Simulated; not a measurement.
SrO under load (space group Fm-3m), PBE, rigid bands. Condition of this run: hydrostatic pressure of 10.8 GPa (compression positive) (the target of the relaxation). Band gap 3.22 eV, N_c = 3.19e19 cm⁻³ and N_v = 4.98e20 cm⁻³ at 300 K, conductivity masses of 0.491 mₑ (electrons) and 1.22 mₑ (holes). Take k_BT = 0.02585 eV.

Task: Find the intrinsic carrier density and the intrinsic Fermi level.

Result: n_i = √(N_c N_v) exp(−E_g/2k_BT) = 1.26e20 × exp(−62.28) = 1.1e-7 cm⁻³. The level lies (k_BT/2) ln(N_v/N_c) = 36 meV from mid-gap (positive towards the conduction band). Each 0.1 eV added to the gap lowers n_i by a factor of 6.9.

Task: A film of it is 3 nm thick. Estimate the confinement energies in an infinite well.

Result: ħ²π²/(2m t²) = 0.376 eV·nm²/(m/mₑ × t²) gives 85.1 meV for electrons and 34.2 meV for holes, so the gap would widen to about 3.34 eV. Finite barriers and nonparabolic bands lower this, and with several valleys or bands the heaviest mass along the normal sets the lowest level, not this average.

Task: What thermal injection velocity √(2k_BT/πm) limits a ballistic channel?

Result: 7.68e6 cm/s for electrons and 4.87e6 cm/s for holes, a ratio of √(m_h/m_e) = 1.58, for dilute carriers.

Rigid bands with the computed gap; masses take one relaxation time for all states. Spin-orbit coupling is left out; where it splits the top of the valence band, N_v and the p-type Seebeck coefficient come out somewhat high without it. Geometry: cell and atoms relaxed with PBEsol.
